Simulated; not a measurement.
Start from CaTiO3 in the cubic perovskite structure (space group Pm-3m, No. 221; a = 3.852 Å; a model cell). Axes: x, y, z lie along the cube axes.

All numbers come from r2SCAN (PAW, spin-orbit coupling left out).

A first run, uniaxial strain ε_xx = +0.82 %, gives secant values C11 ≈ 360 GPa and C12 ≈ 100 GPa from its stress. A second run applies uniaxial stress, 5 GPa tension along x.

What does linear elasticity predict for Young's modulus in the second run, and what does the run give?

Linear elasticity: (C11 − C12)(C11 + 2 C12)/(C11 + C12) = 320 GPa. The run gives 300 GPa; any difference comes from nonlinear terms at these strains and numerical noise.

Stability under load was not tested beyond the relaxation. The final runs are not spin-polarised. Many cubic perovskites are stable only at high temperature; tilts and polar distortions were not tested.
